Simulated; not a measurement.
Start of a relaxation of fcc Pt (0 0 1) on zinc-blende GaAs (0 0 1) (film strained to the substrate, faces as cut), prepared with a machine-learned potential:

```yaml
crystal:
  lattice:
    - [4.06279, 0.00000, 0.00008]
    - [0.00000, 4.06279, 0.10069]
    - [2.03202, 2.43348, 27.07995]
  atoms:
    - { symbol: As, position: [0.93506, 0.48018, 0.13113] }
    - { symbol: As, position: [0.48742, 0.04181, 0.02144] }
    - { symbol: As, position: [0.82738, 0.33488, 0.34527] }
    - { symbol: As, position: [0.38116, 0.91672, 0.23781] }
    - { symbol: As, position: [0.72328, 0.85559, 0.55346] }
    - { symbol: As, position: [0.27366, 0.72332, 0.45268] }
    - { symbol: Ga, position: [0.90777, 0.93783, 0.18471] }
    - { symbol: Ga, position: [0.46265, 0.49986, 0.07654] }
    - { symbol: Ga, position: [0.80017, 0.79656, 0.39967] }
    - { symbol: Ga, position: [0.35395, 0.37574, 0.29207] }
    - { symbol: Ga, position: [0.24537, 0.18930, 0.50926] }
    - { symbol: Pt, position: [0.15926, 0.29607, 0.68149] }
    - { symbol: Pt, position: [0.65957, 0.79297, 0.68087] }
    - { symbol: Pt, position: [0.69598, 0.34117, 0.60805] }
    - { symbol: Pt, position: [0.19668, 0.86219, 0.60663] }
    - { symbol: Pt, position: [0.08854, 0.18759, 0.82291] }
    - { symbol: Pt, position: [0.58861, 0.68747, 0.82291] }
    - { symbol: Pt, position: [0.62419, 0.24018, 0.75161] }
    - { symbol: Pt, position: [0.12402, 0.74114, 0.75199] }
    - { symbol: Pt, position: [0.01555, 0.07832, 0.96774] }
    - { symbol: Pt, position: [0.51723, 0.58014, 0.96632] }
    - { symbol: Pt, position: [0.55298, 0.13430, 0.89400] }
    - { symbol: Pt, position: [0.05371, 0.63515, 0.89306] }
```

Computed with PBE (plane waves to 420 eV, PAW). Spin–orbit coupling is left out; the runs are not spin-polarised. Its k-point mesh 8×8×1, Fermi–Dirac width 0.05 eV.

Held fixed: cell quantities a, b, gamma; free forces relaxed under 0.04 eV/Å.

**Question.** What does it relax into, and how much energy is released?

**Answer.** The energy falls by 0.437 eV, and the end has space group Cm.

```yaml
crystal:
  lattice:
    - [4.06279, 0.00000, 0.00004]
    - [0.00000, 4.06037, 0.17267]
    - [2.03171, 2.90023, 27.54598]
  atoms:
    - { symbol: As, position: [0.93421, 0.42869, 0.13139] }
    - { symbol: As, position: [0.48862, 0.03892, 0.02240] }
    - { symbol: As, position: [0.82912, 0.21853, 0.34167] }
    - { symbol: As, position: [0.38171, 0.82361, 0.23665] }
    - { symbol: As, position: [0.72177, 0.00337, 0.55662] }
    - { symbol: As, position: [0.27647, 0.61297, 0.44713] }
    - { symbol: Ga, position: [0.90791, 0.87590, 0.18417] }
    - { symbol: Ga, position: [0.46038, 0.48102, 0.07907] }
    - { symbol: Ga, position: [0.80290, 0.66593, 0.39417] }
    - { symbol: Ga, position: [0.35537, 0.27120, 0.28913] }
    - { symbol: Ga, position: [0.25041, 0.06058, 0.49947] }
    - { symbol: Pt, position: [0.15722, 0.37444, 0.68578] }
    - { symbol: Pt, position: [0.65855, 0.87715, 0.68312] }
    - { symbol: Pt, position: [0.69550, 0.45090, 0.60938] }
    - { symbol: Pt, position: [0.19312, 0.94647, 0.61399] }
    - { symbol: Pt, position: [0.08863, 0.23685, 0.82281] }
    - { symbol: Pt, position: [0.58753, 0.73479, 0.82491] }
    - { symbol: Pt, position: [0.62291, 0.30551, 0.75439] }
    - { symbol: Pt, position: [0.12288, 0.80548, 0.75444] }
    - { symbol: Pt, position: [0.01482, 0.08904, 0.96987] }
    - { symbol: Pt, position: [0.51801, 0.59603, 0.96339] }
    - { symbol: Pt, position: [0.55271, 0.16471, 0.89476] }
    - { symbol: Pt, position: [0.05346, 0.66640, 0.89294] }
```
